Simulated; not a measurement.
Checking a run of the unnamed code on Ru (P1, 4 atoms in the cell). The aim is a self-consistent single point with DFT, PBE, plane waves, default PAW files.

Cell that was meant: a = 2.6861 Å, b = 2.6861 Å, c = 8.6425 Å, α = 90.00°, β = 90.00°, γ = 120.00°.

Part of the input:

Unnamed-code input:
```yaml
  pseudopotentials: { kind: paw }
scf:
  occupations: { method: cold, width: 0.1 }
  convergence: { dr2_threshold: 1.0e-02 eV }
output:
  forces: true
  eigenvalues: true
```

Log, with long lists cut:

```
WARN basis.ecutwfc = 420 eV, the default
   [... lines left out ...]
Symmetry: 1 space group operations
Space group: P1 (ITA 1), of the structure as read, at distance tolerance 3.8e-5 Å
k-points: 182 of 363 (time reversal used)
Initial density: superposition of atomic densities (neutral atoms: chi_scale 0, normalization atom), corrected by the library's trained network
Initial wavefunctions: pseudopotential atomic-orbital guess
Eigensolver: davidson
Functional: x = pbe(κ = 0.804, μ = 0.2195149727645171), c = pbe(β = 0.06672455060314922)
SCF iter   1: F=—  HF=-23514.194234 eV  |F-HF|=—  |Δ(HF+E_count)|=         —  Δρ=1.15e-2  dr2=5.39e-2  ethr=1.77e-3  ⟨swp⟩=5.4  Hψ=24372  notcnv=0
all-band conjugate gradients solve this SCF's bands
preconditioner: auto → Kerker (q_TF=auto, 2.807 Å⁻¹)
SCF iter   2: F=—  HF=-23514.195208 eV  |F-HF|=—  |Δ(HF+E_count)|=   9.74e-4  S|Δr|=    0.00e0  Δρ=6.16e-3  dr2=1.62e-2  ethr=8.42e-5  ⟨swp⟩=1.3  Hψ=8622  notcnv=0
SCF iter   3: F=-23514.194949 eV  HF=-23514.195242 eV  |F-HF|=2.93e-4  |Δ(HF+E_count)|=   3.40e-5  S|Δr|=    0.00e0  Δρ=5.73e-4  dr2=3.70e-4  ethr=1.56e-5  ⟨swp⟩=5.9  Hψ=33928  notcnv=0
solved again in the potential of the output density, not every published eigenvalue holds within its bar: 2898 eigenvalues moved, the lowest at band 0 …
SCF 1 converged in 3 iterations: F = -23514.194949 eV  dr2 = 3.70e-4
Stability not checked (fill_not_monotonic)
Free energy (F): -23514.194949 eV
Internal energy: -23514.195042 eV  (E = F + TS)
E sigma→0 (E₀):  -23514.194980 eV
Entropy (-TS):   0.000092 eV (0.023 meV/atom)
Fermi energy:    23.657311 eV
--- Forces (eV/Å), atoms counted from 1 ---
  atom   1  Ru     0.13427894    -0.24562980     0.30335835
  atom   2  Ru    -0.25581495    -0.29332632    -0.53681965
  atom   3  Ru     0.65865632    -0.59747383     0.12782675
  atom   4  Ru    -0.53717831     1.13593397     0.10555458
--- Stress (GPa, compression-positive) ---
       11.118471      -1.728737       0.429990
       -1.728723       4.726120       0.223093
        0.429989       0.223077      10.961877
  P = ⅓ Tr σ = 8.9355 GPa (89.355 kbar)
  The stress holds the Pulay correction. Without it, at fixed plane waves, as pw.x and ABINIT print it: P = 8.8593 GPa
```

Is anything amiss in this input, and did it matter?

The results can be used. The input holds a convergence threshold that is too loose, which can do harm: a loop that stops early leaves an energy error of second order in the density error, but errors of first order in forces and stress. Here it did none. The run converged in 3 iterations, and against the sound input the free energy stays essentially unchanged (within 1 meV/atom), the pressure stays at 8.94 GPa and the largest force stays at 1.261 eV/Å.

An input that runs soundly differs in these lines (not the only fix; some lines may just follow from the change or write a value another way):
```diff
-  convergence: { dr2_threshold: 1.0e-02 eV }
```

With that input, the run converged in 7 iterations: free energy E − TS (on the zero of these files) -23514.1952 eV; Fermi level (on the code's own zero) 23.66 eV; pressure 8.94 GPa; largest force (vector length) 1.261 eV/Å (DFT, PBE, plane waves, default PAW files).

On the sound input: the starting cell was generated: these elements placed on a structure prototype, without a prior relaxation; it need not be a known phase or ordering of this composition. Its atoms were displaced at random from the sites of space group no. 194. Spin polarisation is off. With a pressure of about 9 GPa the cell is away from its equilibrium volume at this level. Forces in this geometry exceed 1 eV/Å. The unnamed code's pressure includes its estimate of the finite-basis (Pulay) stress.
